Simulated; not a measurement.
Consider this model of amorphous Si$_{34}$N$_{36}$.

```
N18Si17
1.0
    9.43270     0.00000     0.00000
    0.00000     9.43270     0.00000
    0.00000     0.00000     9.43270
Si N
34 36
Cartesian
  7.72477   3.17130   4.47939
  3.81967   7.40917   2.60211
  4.16049   8.37459   5.87536
  5.83609   6.34383   3.92800
  0.91714   2.02081   3.66329
  0.61140   0.29149   0.42331
  2.54687   2.39772   8.51033
  9.41284   0.61347   5.61680
  5.10023   0.76994   8.03977
  3.13749   1.23090   5.82381
  5.43345   3.40590   5.10943
  8.53000   5.63250   2.72315
  7.36639   0.40004   3.40131
  0.88094   5.81023   1.01528
  2.51559   7.58187   0.80491
  1.82692   4.69794   8.13938
  0.00439   7.38973   7.74158
  1.43394   9.26183   3.13160
  7.79487   0.38575   8.82544
  4.31000   1.23714   3.44971
  8.45047   5.53538   5.70377
  6.18050   7.35116   8.01997
  4.44183   4.63722   7.87714
  6.94281   7.69650   1.46208
  3.40495   5.13718   3.45394
  2.44252   5.64683   5.43825
  9.30035   3.12262   9.34834
  7.25837   8.06011   5.20890
  6.69359   4.85796   0.33903
  2.22222   3.39039   2.23327
  5.33660   2.25145   1.43627
  7.11458   3.20640   7.41466
  1.10528   7.63348   5.76474
  3.37852   0.50800   1.02990
  5.03220   8.55186   7.40782
  4.20144   2.19512   4.84742
  8.52499   4.07806   3.32639
  3.02060   5.06290   6.92003
  7.92948   8.74293   2.30459
  1.02514   3.13483   8.00504
  9.25680   8.84928   8.60261
  0.94744   4.01329   1.09948
  5.51554   7.19357   2.41547
  5.52853   3.72152   6.86058
  6.78062   1.42467   7.77728
  3.35057   9.17946   3.09262
  8.54716   1.57599   4.18064
  5.82059   3.75945   1.18678
  2.79891   7.36750   5.61938
  0.69086   5.90671   5.49037
  5.92718   1.27128   2.87159
  3.61550   2.13946   2.09481
  1.50845   1.66097   5.32039
  6.79485   8.36138   9.28979
  3.28514   3.91888   9.02020
  5.53490   7.54135   5.14741
  1.15400   8.55888   1.59041
  5.02851   4.83220   4.14933
  5.60461   5.80843   8.61438
  7.78791   6.99430   6.85729
  8.77433   1.50686   0.40272
  0.64652   5.97290   8.62069
  2.03498   1.22476   0.22602
  8.11681   3.86560   6.07353
  3.60332   1.52387   7.44342
  7.63990   6.39701   4.26486
  7.85464   3.95075   8.79702
  0.57775   8.66626   4.53231
  4.87907   0.99212   0.29331
  7.56195   6.03693   1.30564
```

Methods: PBE, scalar-relativistic without spin-orbit coupling; r2SCAN, scalar-relativistic without spin-orbit coupling; HSE06, scalar-relativistic without spin-orbit coupling; PBE0, scalar-relativistic without spin-orbit coupling. Neutral PBE cell, which sets geometry, pressure and energy: sampling: a 2×2×2 Γ-centred mesh; Fermi-Dirac width 0.02 eV; no spin polarisation. The usual formal charges leave 28 electrons over, so the level spacing at the Fermi energy parts defect or band states and needn't be the band gap. Exact exchange is cut at the faces of this 9 Å cell, which leaves hybrid gaps a finite-size error.

The cell was made by melting and quenching with the CHGNet potential and then relaxed with DFT. N atoms were pushed apart under 1.9 Å during the dynamics, to hinder bonds among them. It is the lowest in DFT energy of 2 quenches. It is a model cell: composition and starting density were chosen by hand, and all elements were melted together. No dispersion term was used. A short ab initio anneal came between quench and relaxation. Its density started from a set value of 2.98 and ended at 2.89 g/cm³. Cooling (nominally 300 K/ps over its main leg) ran many orders faster than in experiment, which tends to leave more defects and strain. One small periodic cell is one sample of the glass; other quenches scatter about these values. The volume was free in the relaxation, at fixed shape.

Problem. Give the pressure, the energy against reference phases and the spacing of the highest filled and lowest empty levels.

Solution. 
```json
{
 "Pressure on a 2×2×2 Γ-centred mesh": "-0.06 GPa",
 "Largest force and stress component on that mesh (the relaxation ran on the zone centre alone)": "0.16 eV/Å and 5.6 GPa",
 "Energy relative to beta Si3N4 + silicon (lowest mix at this level among the phases computed, not always the ambient ones)": "473 meV/atom",
 "Level spacing at the Fermi energy on a 2×2×2 Γ-centred mesh (PBE)": "1.19 eV",
 "Level spacing at the Fermi energy at the zone centre (PBE)": "1.36 eV",
 "Level spacing at the Fermi energy at the zone centre (r2SCAN)": "1.55 eV",
 "Level spacing at the Fermi energy at the zone centre (HSE06)": "2.11 eV",
 "Level spacing at the Fermi energy at the zone centre (PBE0)": "2.83 eV",
 "Distance between the nearest levels spread over more than a fifth of the atoms or a third of the atoms of their main element (six at least) (PBE, zone centre)": "1.68 eV"
}
```

Problem. At PBE and the zone centre, how localised are the states just below and above the Fermi level (participation number: the atoms over which a state spreads)?

Solution. The highest filled state is spread over 9.9 atoms' worth, largest on Si8, with weights by element (charge in smoothed Voronoi cells) Si 0.52, N 0.48. The lowest empty state is spread over 11.3 atoms' worth, largest on Si15, with weights by element (charge in smoothed Voronoi cells) Si 0.70, N 0.30.

At PBE the levels at the filled edge of the gap are localised (band-tail or defect states), and the nearest spread-out levels lie 1.7 eV apart at the zone centre.

Cut-offs for bonds: Si-Si 2.60 Å, Si-N 2.28 Å, N-N 1.70 Å. Two cations that share two anions don't count as bonded, nor two that share one unless they lie closer than Si-Si 2.38 Å.

Added carriers, by PBE, scalar-relativistic without spin-orbit coupling on the zone centre alone. Charged cells keep the cell fixed and stand in a uniform background, with no image correction, at a width of 0.01 eV; where the count is odd the moment is locked at 1 μB, unless the neutral cell bore moments. Each starts from the undistorted neutral geometry alone. PBE's self-interaction favours spread-out carriers, so it can miss traps that a hybrid finds.

Problem. What happens at PBE when the cell takes an extra electron and the atoms relax?

Solution. Relaxation lowers the charged cell by 0.48 eV. The largest moves are N46 0.35 Å, Si34 0.20 Å, Si15 0.19 Å, N69 0.18 Å. The level that holds the added charge spreads over 12.0 atoms' worth, most on Si14 (weight 0.15): a partly localised carrier. Bonds broken: Si34-N46. Made neutral again at that geometry, the cell lies +0.25 eV from the neutral start.

Problem. What happens at PBE when the cell takes a hole and the atoms relax?

Solution. Relaxation lowers the charged cell by 0.21 eV. The largest moves are Si8 0.13 Å, Si5 0.11 Å, N41 0.11 Å, N37 0.10 Å. The level that was emptied spreads over 6.7 atoms' worth, most on Si8 (weight 0.35): a partly localised carrier. No bond crosses its cut-off with a change of over 0.15 Å. Made neutral again at that geometry, the cell lies +0.35 eV from the neutral start.

A PBE run started with 1 μB on atoms that lack a bond or may hold spare charge lost its moments; other starts weren't tried.
